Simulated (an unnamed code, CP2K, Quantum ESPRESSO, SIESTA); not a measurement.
**Code comparison for a (001) slab of Al2Au (cut from a parent of space group no. 225; 6 atoms in the cell)**

Self-consistent single point, at a second geometry (atoms moved at random). First geometry:

```
CELL_PARAMETERS angstrom
      4.22217     0.00000     0.00000
     -4.22217     4.22217     0.00000
      0.00000     0.00000    20.50350
ATOMIC_POSITIONS crystal
  Al 0.50000 0.00000 0.53661
  Al 0.50000 0.50000 0.53661
  Al 0.50000 0.50000 0.39018
  Al 0.50000 0.00000 0.39018
  Au 0.00000 0.00000 0.60982
  Au 0.00000 0.50000 0.46339
```

Second geometry:
```
CELL_PARAMETERS angstrom
      4.22217     0.00000     0.00000
     -4.22217     4.22217     0.00000
      0.00000     0.00000    20.50350
ATOMIC_POSITIONS crystal
  Al 0.52216 0.00607 0.53514
  Al 0.52009 0.50984 0.53614
  Al 0.47144 0.48795 0.39048
  Al 0.49487 0.99811 0.38982
  Au 0.98755 0.99604 0.61111
  Au 0.00389 0.50198 0.46409
```

Shared settings, as the unnamed code writes them: kpoints.mp_grid.grid = 10 10 1; scf.occupations.method = fermi_dirac; scf.occupations.width = 0.1 eV. Potentials and cutoffs stand in the table.

```json
[
 {"code": "unnamed code", "model": "PBE, PAW files", "ΔF from the first geometry (meV/atom)": "15.4", "largest force (eV/Å)": "0.997", "cutoff": "default"},
 {"code": "CP2K", "model": "PBE, GPW, DZVP-MOLOPT-SR-GTH basis, GTH-PBE potentials (GTH_POTENTIALS)", "ΔF from the first geometry (meV/atom)": "15.2", "largest force (eV/Å)": "0.870", "cutoff": "grid 500 Ry"},
 {"code": "Quantum ESPRESSO", "model": "PBE, GBRV 1.5 ultrasoft (PBE) pseudopotentials", "ΔF from the first geometry (meV/atom)": "15.4", "largest force (eV/Å)": "0.980", "cutoff": "40 Ry"},
 {"code": "SIESTA", "model": "GGA PBE, numerical atomic orbitals DZP, PseudoDojo PBE standard norm-conserving potentials (rewritten from UPF to PSML)", "ΔF from the first geometry (meV/atom)": "15.7", "largest force (eV/Å)": "0.922", "cutoff": "grid 300 Ry"}
]
```

Size of the force on each atom (eV/Å): Sizes of forces hide their directions.

| code | Al1 | Al2 | Al3 | Al4 | Au5 | Au6 |
|---|---|---|---|---|---|---|
| unnamed code | 0.843 | 0.770 | 0.596 | 0.318 | 0.997 | 0.227 |
| CP2K | 0.870 | 0.786 | 0.681 | 0.415 | 0.859 | 0.248 |
| Quantum ESPRESSO | 0.838 | 0.764 | 0.598 | 0.318 | 0.980 | 0.227 |
| SIESTA | 0.899 | 0.813 | 0.678 | 0.398 | 0.922 | 0.236 |

On the unnamed code's run: spin-orbit coupling is off. The two faces of this cut differ, and no dipole correction was used.

The spread over the programs that give each value: ΔF from the first geometry within 0.5 meV/atom; largest force within 0.127 eV/Å.

CP2K and SIESTA use small atom-centred bases, whose incompleteness enters pressures, forces and empty levels differently from a plane-wave cutoff. In the force vectors, CP2K (by 0.164) and SIESTA (by 0.090) lie more than 0.08 eV/Å from the median of the plane-wave programs.

The starting cell comes from a database of computed structures (which also holds hypothetical and non-ambient phases and stackings), without a prior relaxation at this level. The slab is cut from that crystal, and its faces are unrelaxed. Its lattice was rescaled in the plane by a random factor within 2.5 % of one. For this run, on top of that: atoms moved at random.

Keys are those of the unnamed code.
